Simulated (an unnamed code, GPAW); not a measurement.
## Code comparison for Zn3In (Cmcm, 8 atoms in the cell)

Self-consistent single point.

```
CELL_PARAMETERS angstrom
      2.56602    -6.51354     0.00000
      2.56602     6.51354     0.00000
      0.00000     0.00000     4.53184
ATOMIC_POSITIONS crystal
  Zn 0.88460 0.11540 0.25000
  Zn 0.11540 0.88460 0.75000
  Zn 0.32892 0.18452 0.25000
  Zn 0.67108 0.81548 0.75000
  Zn 0.18452 0.32892 0.75000
  Zn 0.81548 0.67108 0.25000
  In 0.70532 0.29468 0.75000
  In 0.29468 0.70532 0.25000
```

Shared settings, as the unnamed code writes them: kpoints.mp_grid.grid = 3 3 3; scf.occupations.method = fermi_dirac; scf.occupations.width = 0.05 eV. Potentials and cutoffs stand in the table.

```
code                                                            model  pressure (GPa)  largest force (eV/Å)   cutoff
------  -------------------------------------------------------------  --------------  --------------------  -------
unnamed                           LDA (PW92), PAW files made with PBE           -6.41                 0.102  default
GPAW    LDA (Perdew-Wang 92), GPAW PAW datasets LDA (gpaw-data 1.0.1)           -6.64                 0.110   850 eV
```

Size of the force on each atom (eV/Å): Sizes of forces hide their directions.

```csv
code,Zn1,Zn2,Zn3,Zn4,Zn5,Zn6,In7,In8
unnamed code,0.086,0.086,0.051,0.051,0.051,0.051,0.102,0.102
GPAW,0.081,0.081,0.046,0.046,0.046,0.046,0.110,0.110
```

The spread over the programs that give each value: pressure within 0.23 GPa; largest force within 0.008 eV/Å.

The unnamed code's pressure is given at a fixed set of plane waves, as the other plane-wave codes print theirs; with its correction for the finite basis it is -6.38 GPa.

On the base mesh (3 3 4) the same programs gave: the unnamed code pressure -6.62 GPa, largest force 0.144 eV/Å; GPAW pressure -6.83 GPa, largest force 0.141 eV/Å. The forces on the 3 3 3 mesh are thus not converged with k-points: the mesh changes them by more than the codes differ.

The starting cell comes from a database of computed structures (which also holds hypothetical and non-ambient phases and stackings), without a prior relaxation at this level.

Left out of this page: CP2K (on another mesh); Elk (unsound by tests on forces, stress, charge or solver warnings); FLEUR (with a known weakness of the program).

Keys are those of the unnamed code.
